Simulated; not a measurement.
Consider BeS in the zinc blende structure (space group F-43m, No. 216; a = 4.8381 Å).

Structures relaxed with PBEsol/PAW, no spin-orbit coupling.

Base:

Simulated powder pattern, Cu Kα1, λ = 1.54056 Å (kinematic, ideal powder, no thermal factors, no anomalous dispersion; the 14 strongest lines at most, above 2 %, up to 2θ = 90°):

| 2θ (°) | I/Imax (%) | hkl |
|---|---|---|
| 32.02 | 100 | (111) |
| 37.14 | 30 | (200) |
| 53.53 | 40 | (220) |
| 63.75 | 34 | (311) |
| 66.94 | 6.1 | (222) |
| 79.11 | 6.4 | (400) |
| 87.89 | 15 | (331) |

After one change:

Simulated powder pattern, Cu Kα1, λ = 1.54056 Å (kinematic, ideal powder, no thermal factors, no anomalous dispersion; the 14 strongest lines at most, above 2 %, up to 2θ = 90°):

```
2θ (°)  I/Imax (%)
------  ----------
32.86          100
38.12           30
55.02           39
65.58           34
68.90          6.1
81.56          6.4
```

Problem. Which change produced these results?
(A) isotropic strain −2.50 %
(B) isotropic strain −1.00 %
(C) isotropic strain +0.50 %
(D) isotropic strain −1.50 %

Solution. A, isotropic strain −2.50 %. Its volume per atom is 13.12 Å³ against 14.16 Å³, and its space group is F-43m (No. 216).

Stability against distortions was not tested.
